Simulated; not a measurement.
**CsPbCl3, response to strain**

Base system: CsPbCl₃ in the cubic perovskite structure (space group Pm-3m, No. 221).

```xyz
5
Lattice="5.7356 0.0000 0.0000 0.0000 5.7356 0.0000 0.0000 0.0000 5.7356" Properties=species:S:1:pos:R:3 pbc="T T T"
Cs     0.0000     0.0000     0.0000
Pb     2.8678     2.8678     2.8678
Cl     2.8678     0.0000     2.8678
Cl     0.0000     2.8678     2.8678
Cl     2.8678     2.8678     0.0000
```

Cartesian axes are those of the cell as printed.

Strains are applied to the cell and any free atomic positions relax; under biaxial strain the out-of-plane vector relaxes too.

Computed with PBE (PAW, spin-orbit coupling left out).

Notes on the quantities. in-plane stress: mean in-plane stress (compression positive).

```csv
case,ratio −ε⊥/ε∥,hole mass,in-plane stress,shortest interatomic distance
base,–,0.22 mₑ (at R),–,2.868 Å
"biaxial strain +0.50 %, plane normal [111], relaxed out of plane",–,0.22 mₑ (at R),-0.1 GPa,2.871 Å
"biaxial strain +1.00 %, plane normal [111], relaxed out of plane",1.27,–,-0.2 GPa,2.875 Å
"biaxial strain +1.50 %, plane normal [111], relaxed out of plane",(withheld),"0.24 mₑ out of plane, 0.22 mₑ in plane (at R)",(withheld),(withheld)
"biaxial strain +2.00 %, plane normal [111], relaxed out of plane",1.25,"0.24 mₑ out of plane, 0.22 mₑ in plane (at R)",-0.5 GPa,2.883 Å
"biaxial strain +2.50 %, plane normal [111], relaxed out of plane",1.23,"0.25 mₑ out of plane, 0.22 mₑ in plane (at R)",-0.6 GPa,2.887 Å
```

**Question.** Some entries are withheld; estimate them.

**Answer.** 
- biaxial strain +1.50 %, plane normal [111], relaxed out of plane, ratio −ε⊥/ε∥: 1.26
- biaxial strain +1.50 %, plane normal [111], relaxed out of plane, in-plane stress: -0.4 GPa
- biaxial strain +1.50 %, plane normal [111], relaxed out of plane, shortest interatomic distance: 2.879 Å

Spin-orbit coupling, missing from the scalar runs, can matter with Pb. The levels and masses belong to the bands next to the band gap. Effective masses come from finite differences of ±0.01 Å⁻¹. Whether these cells are dynamically stable was not tested. Many cubic perovskites are stable only at high temperature; tilts and polar distortions were not tested. This is not the structure that CsPbCl3 has at room temperature and ambient pressure.
